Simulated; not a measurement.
## How the smallest direct gap on the k points sampled of cubic perovskite PbTiO3 (cubic high-temperature phase) moves with the method

No measured value is used here.

| level (code) | value (eV) | cell (Å³/atom) |
|---|---|---|
| LDA+SOC | 1.54 | 12.14 |
| BLYP | 1.75 | 12.88 |
| PBE+SOC | 1.64 | 12.48 |
| PBEsol+SOC | 1.55 | 12.04 |
| RPBE | 1.72 | 12.80 |
| PBEsol-D3(BJ) | 1.54 | 11.82 |
| rVV10 | 1.66 | 12.60 |
| r²SCAN+rVV10 | 1.90 | 12.08 |
| B3LYP (VWN-RPA form) | 3.14 | 12.14 |
| HSE06+SOC | 2.71 | 12.14 |
| PBE0+SOC | 3.41 | 12.14 |
| Hartree–Fock | 10.32 | 12.14 |

Computed values are for a static lattice. Levels without +SOC have no spin–orbit coupling; where heavier elements are present it shifts gaps, mostly down, and can invert bands.  BLYP, PBE+SOC, PBEsol+SOC, RPBE, PBEsol-D3(BJ), rVV10, r²SCAN+rVV10: the relaxation could not lower the start's symmetry, so the cell can be a saddle point above a distorted one. Values are at the level's own relaxed cell; LDA+SOC at a fixed cell, not relaxed at this level and not confirmed as the measured one; B3LYP (VWN-RPA form) at a fixed cell, not relaxed at this level and not confirmed as the measured one; HSE06+SOC at a fixed cell, not relaxed at this level and not confirmed as the measured one; PBE0+SOC at a fixed cell, not relaxed at this level and not confirmed as the measured one; Hartree–Fock at a fixed cell, not relaxed at this level and not confirmed as the measured one. Cutoffs and k meshes differ between the levels. The program's density-functional and Hartree–Fock values are scalar-relativistic unless marked +SOC, with PAW data made under PBE.

The program is a code for electronic structure.
